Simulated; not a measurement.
Base system: Nb in the bcc (W type) structure (space group Im-3m, No. 229; a = 3.311 Å; relaxed with 0.1 eV smearing). Axes: x, y, z lie along the cube axes.

Computed with PBE, spin-orbit coupling left out, earlier PAW set.

For the base:

* **Shortest interatomic distance**: 2.868 Å

One thing is altered: biaxial strain −0.59 %, plane normal [001], relaxed out of plane (Cartesian); in-plane vectors clamped, the third vector and the atoms free.

Q: Predict the new in-plane stress.

A: The mean in-plane stress (compression positive) is +1.4 GPa.

Q: How does this affect the out-of-plane strain?

A: The out-of-plane strain is +0.64 %.

Q: What happens to the shortest interatomic distance?

A: The shortest interatomic distance drops by 0.005 Å, from 2.868 Å to 2.863 Å.

Q: How does this affect the energy relative to the base?

A: The energy rises by 0.9 meV/atom.

Stability against distortions was not tested. All final runs are without spin polarisation.
